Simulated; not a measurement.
**BaS, response to strain**

Base system: BaS in the rock salt structure (space group Fm-3m, No. 225).

```
CELL_PARAMETERS angstrom
      0.00000     3.21440     3.21440
      3.21440     0.00000     3.21440
      3.21440     3.21440     0.00000
ATOMIC_POSITIONS crystal
  Ba 0.00000 0.00000 0.00000
  S  0.50000 0.50000 0.50000
```

Strains are applied to the cell and any free atomic positions relax.

Calculations: unnamed code, PBE, PAW, cutoff 420 eV, no spin-orbit coupling.

```csv
isotropic strain (%),band gap (eV)
-3,2.08
-2.5,2.11
-2,?
-1.5,2.17
-1,2.19
0,2.23
1.5,2.29
2.5,2.32
3,2.33
```

**Question.** Fit E_g = E₀ + Dε (ε in %) to the rows shown and predict the withheld row.

**Answer.** Least squares on the printed values gives E₀ = 2.22 eV, D = 41.3 meV per % of strain (largest residual 0.02 eV); this predicts 2.14 eV, and the run gives 2.14 eV, in agreement.

Gaps are read on the SCF mesh and a high-symmetry path. No phonon test of stability was made.
